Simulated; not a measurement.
**Pressure series in Mg2Si**

Base system: Mg2Si (space group Fm-3m, No. 225; a = 6.338 Å).

Cell and atoms are relaxed at each pressure.

All numbers come from an electronic-structure code, r2SCAN, PAW, cutoff 500 eV, no SOC.

Q: Only one of these has no band gap. Which?
(A) pressure −1 GPa
(B) pressure 75 GPa
(C) pressure −2 GPa

A: B, pressure 75 GPa. Computed: pressure 75 GPa: zero; pressure −2 GPa: 0.49 eV; pressure −1 GPa: 0.47 eV

The mesh was chosen for an insulator and is coarse for the gapless case. Load acts through the strain it causes; cell and atoms are relaxed under it. Stability against distortions was not tested. No other phases were tried under pressure. All final runs are without spin polarisation.
